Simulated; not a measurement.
**Response to strain in Cs2NaBiF6**

Base system: Cs$_{2}$NaBiF$_{6}$ (space group Fm-3m, No. 225; a = 9.352 Å). Axes: x, y, z lie along the cube axes.

Strains are applied to the cell and any free atomic positions relax; under biaxial strain the out-of-plane vector relaxes too.

Level of theory: PBE, no spin-orbit coupling, earlier PAW set.

```csv
change,band gap,volume per atom,gap character
base,5.04 eV,20.45 Å³,–
"biaxial strain −1.05 %, plane normal [110], relaxed out of plane",[?],20.19 Å³,"indirect, W → Σ₀–Γ (67 % along)"
"biaxial strain +3.55 %, plane normal [111], relaxed out of plane",4.85 eV,[?],"indirect, H₀ → k = (0, 0, 0.167) in the run's primitive reciprocal basis"
uniaxial strain ε_xx = +4.33 %,4.99 eV,21.34 Å³,"indirect, P → N–Γ (50 % along)"
uniaxial strain ε_yy = +0.46 %,5.04 eV,20.54 Å³,"indirect, P → N–Γ (50 % along)"
```

Question: Estimate the withheld entries. The gap need not follow the volume alone, since these strains also lower the cubic symmetry.

Answer: 
- biaxial strain −1.05 %, plane normal [110], relaxed out of plane, band gap: 5.01 eV (slightly below the base, although the tensile rows alone would suggest a rise on compression)
- biaxial strain +3.55 %, plane normal [111], relaxed out of plane, volume per atom: 21.41 Å³

With Bi present, leaving out spin-orbit coupling can change the band edges. Whether these cells are dynamically stable was not tested. Labels are those of the standard path for the cell's own space group.
